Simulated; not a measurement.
# CuSe (P6₃/mmc, No. 194, 12 atoms in the cell; start COD 9000063)

Method: PBEsol (PAW).

Run with plane-wave cutoff 520 eV, 18×18×4 k mesh (along the axes of the cell as run), Fermi–Dirac smearing 0.05 eV, no spin polarisation, scalar-relativistic PAW data made under PBE.

Cell (relaxed at this level):

```yaml
crystal:
  lattice:
    - [3.95468, 0.00000, 0.00000]
    - [-1.97734, 3.42486, 0.00000]
    - [0.00000, 0.00000, 17.17101]
  atoms:
    - { symbol: Se, position: [0.00000, 0.00000, 0.42984] }
    - { symbol: Se, position: [0.00000, 0.00000, 0.57016] }
    - { symbol: Se, position: [0.00000, 0.00000, 0.92984] }
    - { symbol: Se, position: [0.00000, 0.00000, 0.07016] }
    - { symbol: Se, position: [0.66667, 0.33333, 0.75000] }
    - { symbol: Se, position: [0.33333, 0.66667, 0.25000] }
    - { symbol: Cu, position: [0.33333, 0.66667, 0.39174] }
    - { symbol: Cu, position: [0.66667, 0.33333, 0.60826] }
    - { symbol: Cu, position: [0.66667, 0.33333, 0.89174] }
    - { symbol: Cu, position: [0.33333, 0.66667, 0.10826] }
    - { symbol: Cu, position: [0.66667, 0.33333, 0.25000] }
    - { symbol: Cu, position: [0.33333, 0.66667, 0.75000] }
```

For CuSe (P6₃/mmc, No. 194, 12 atoms in the cell; start COD 9000063), the bulk modulus is 77.6 GPa.

Note: the run has no spin polarisation, so it can have missed a magnetic state; the bulk modulus is −V dP/dV from two relaxed cells at ±2 % in volume; the relaxation could not lower the start's symmetry, so the cell can be a saddle point above a distorted one.

The computed numbers hold no vibrational or temperature effects.

The relaxation of the cell took roughly 29 core-minutes; the two cells at ±2 % in volume, which the bulk modulus also needs, come on top.
